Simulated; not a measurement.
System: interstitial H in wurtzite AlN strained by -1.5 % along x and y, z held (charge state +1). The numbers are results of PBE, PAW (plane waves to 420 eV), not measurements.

72-site cell at the strained lattice (strain from the relaxed PBE one, atoms relaxed), a 2×2×2 k-point mesh shifted by half a step along c, smearing 0.01 eV, spin-restricted, no finite-size correction. No zero-point or tunnelling terms. The charge state is imposed; whether it is stable for some Fermi level was not computed. Sites that were not tried may lie lower.

Relaxed starting cell (atoms counted from 1):

```
Al36HN36
1.0
    9.24990     0.00000     0.00000
   -4.62495     8.01065     0.00000
    0.00000     0.00000    10.03632
Al N H
36 36 1
Cartesian
  1.54504   0.89722   2.49627
  1.55219   0.90125   7.52526
 -0.00147   3.56810   2.48982
  0.00141   3.56628   7.53025
 -1.54015   6.23319   2.48971
 -1.54017   6.23640   7.53001
  4.62453   0.89722   2.49626
  4.61736   0.90124   7.52524
  3.08479   3.56412   2.49622
  3.08478   3.55581   7.52520
  1.49699   6.21006   2.57956
  1.44381   6.17914   7.44268
  7.70974   0.95024   2.58127
  7.70973   1.01033   7.44289
  6.17106   3.56810   2.48984
  6.16815   3.56629   7.53027
  4.67266   6.21002   2.57973
  4.72571   6.17915   7.44270
  0.02313   1.80063   5.00566
  0.00196   1.78260  10.03383
 -1.54016   4.45646   5.00510
 -1.54017   4.45637  10.02739
 -3.05869   7.13822   5.00519
 -3.08447   7.12868  10.03367
  3.08478   1.78622   5.00736
  3.08478   1.78613  10.02616
  1.54161   4.43082   5.00524
  1.54626   4.45753  10.03374
 -0.02162   7.13822   5.00512
  0.00410   7.12869  10.03365
  6.14644   1.80062   5.00566
  6.16758   1.78261  10.03384
  4.62797   4.43079   5.00529
  4.62329   4.45755  10.03376
  3.08479   7.12669   5.07012
  3.08471   7.12587   9.20862
  1.54623   0.89808   4.39325
  1.53895   0.89363   9.42379
 -0.00209   3.56854   4.38745
  0.00465   3.56428   9.42812
 -1.54017   6.23237   4.38729
 -1.54018   6.24024   9.42788
  4.62334   0.89809   4.39324
  4.63059   0.89363   9.42377
  3.08479   3.56273   4.39322
  3.08478   3.57111   9.42371
  1.54280   6.23650   4.47640
  1.50927   6.21687   9.36202
  7.70974   0.89683   4.47747
  7.70972   0.93444   9.36245
  6.17168   3.56853   4.38746
  6.16490   3.56428   9.42815
  4.62680   6.23647   4.47651
  4.66020   6.21690   9.36206
 -0.00867   1.77917   1.89870
  0.02871   1.80312   6.89551
 -1.54016   4.45644   1.88665
 -1.54017   4.45627   6.91445
 -3.09291   7.12141   1.89843
 -3.05345   7.14166   6.89511
  3.08479   1.78620   1.88625
  3.08477   1.78613   6.91046
  1.54416   4.46869   1.89851
  1.54196   4.42416   6.89516
  0.01257   7.12143   1.89840
 -0.02690   7.14166   6.89505
  6.17825   1.77917   1.89872
  6.14084   1.80313   6.89551
  4.62543   4.46869   1.89854
  4.62760   4.42415   6.89520
  3.08485   7.12737   2.14922
  3.08476   7.12631   7.07454
 -1.53947  -0.87751   1.13195
```
Cell charge +1.

End state 1 differs by these moves (Å; atoms that move under 0.08 Å are left out):

```
atom  element     Δx     Δy     Δz
----  -------  -----  -----  -----
11         Al   0.04   0.03  -0.07
12         Al   0.09   0.05   0.07
14         Al   0.00  -0.11   0.03
17         Al  -0.04   0.03  -0.07
18         Al  -0.09   0.05   0.07
20         Al   0.11   0.07  -0.01
32         Al  -0.11   0.07  -0.01
36         Al   0.00  -0.13   0.81
50          N   0.00  -0.04   0.12
71          N   0.00   0.02  -0.27
72          N   0.00   0.00  -0.13
73          H   0.01   1.77  -0.64
```

### Question
What is the computed forward and backward barriers to end state 1 (PBE, PAW)?

### Answer
forward 0.77 eV, backward 0.56 eV; at the saddle point atom 73 has neighbours Al at 1.69, Al at 1.96; N at 1.37, N at 1.40 Å. The saddle point's order was not checked, and it lies on a symmetry element of the cell, where a band can be held.
